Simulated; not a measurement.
We consider rock-salt NaH, described by G0W0@HSE06 (hard PAW, contour deformation).

The cell has the measured lattice parameters. Conventional cell: a = 4.8720 Å, b = 4.8720 Å, c = 4.8720 Å, α = 90.00°, β = 90.00°, γ = 90.00°.

The quasiparticle gap at Γ at a fixed k mesh 4×4×4:

```
response cutoff          value (eV)
-----------------------  ----------
150 eV, 222 empty bands      17.078
200 eV, 341 empty bands      17.047
250 eV, 477 empty bands      17.031
300 eV, 627 empty bands      17.021
```

Task: Taking the value to converge with the response cutoff E as E^(−3/2), extrapolate from the last two rows.

Result: With y = y∞ + c/w and weights w = 3953 and 5196 for the last two rows, y∞ = (w2 y2 − w1 y1)/(w2 − w1) = (5196 × 17.021 − 3953 × 17.031)/1243 = 16.989 eV, which lies 0.032 beyond the last row. Successive pairs of rows give 16.990, 16.991, 16.989. The limit also hangs on the law assumed, so its last digits aren't firm.

The other settings are not extrapolated, so this is the limit in one setting alone.

At the last cutoff the smallest gap on this mesh is 6.64 eV, with an edge away from Γ.

Note: GW on a hybrid start was not checked against another program.

The program is a quantum-chemistry and plane-wave code.
